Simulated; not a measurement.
BaO in the rock salt type, held in plane at the (001) lattices named and relaxed along the normal at PBE; compressive side. The atoms stay on centrosymmetric sites (I4/mmm), so the polar distortion that compressed BaO may take on is left out. Left out are strains over 5 %, unequal in-plane strains and gaps under 0.1 eV.

The numbers are results of PBE (plane waves to 420 eV, PAW), not measurements. Scalar-relativistic, without spin–orbit coupling; PBE gaps are too small against experiment.

```tsv
in-plane lattice of	in-plane strain (%)	PBE gap (eV)
SrO +2 %	-4.930	1.64
SrO +3 %	-3.990	1.73
BaO -3 %	-3.000	withheld
KF	-2.760	1.85
BaO -2 %	-2.000	1.92
ScAs	-1.600	1.96
LiBr	-1.140	2.00
BaO -1 %	-1.000	2.01
```

Q: Fit y = a + b x to the rows shown by least squares, with x the second column and y the third, and predict the withheld row.

A: The fit gives a = 2.109 and b = 0.0948, with a root-mean-square miss of 0.002 on the rows shown. At x = -3.000 it predicts 1.82; the run gives 1.83, a miss of -0.01.
